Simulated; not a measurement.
The reference is C in the diamond structure (space group Fd-3m, No. 227; a = 3.554 Å).

The change: full substitution C → Si, then cell and atoms are relaxed.

Levels (PAW): PBEsol (420 eV, no spin-orbit coupling); r2SCAN (500 eV, without spin-orbit coupling); HSE06 (420 eV, without spin-orbit coupling).

One geometry, relaxed with PBEsol, under each level:

Notes on the quantities. hole mass: degenerate bands, along [100].

| level | band gap | lowest conduction level above the VBM at special points | electron mass | hole mass | pressure |
|---|---|---|---|---|---|
| PBEsol | 0.47 eV | X 0.60 eV; U 1.10 eV; K 1.10 eV; L 1.46 eV | 0.93 mₑ along k, 0.19 mₑ across (off the special points) | 0.17, 0.26, 0.26 mₑ (at Γ) | 0.00 GPa |
| r2SCAN | 0.76 eV | X 0.91 eV; U 1.42 eV; K 1.42 eV; L 1.87 eV | 0.91 mₑ along k, 0.19 mₑ across (off the special points) | 0.17, 0.25, 0.25 mₑ (at Γ) | 0.57 GPa |
| HSE06 | [?] | [?] | – | – | – |

Task: Give the withheld HSE06 results.

Result: 
- HSE06, band gap: 1.13 eV
- HSE06, lowest conduction level above the VBM at special points: X 1.28 eV; U 1.81 eV; K 1.81 eV; Γ 3.31 eV

Single points use the geometry relaxed with PBEsol. Their cutoffs differ, which shifts pressures a little. HSE06 was sampled on its mesh, a few special points and the semilocal edge points, so its gap is an upper bound. Effective masses come from finite differences of ±0.01 Å⁻¹. Along k means along the line from Γ to the band edge. Whether these cells are dynamically stable was not tested.
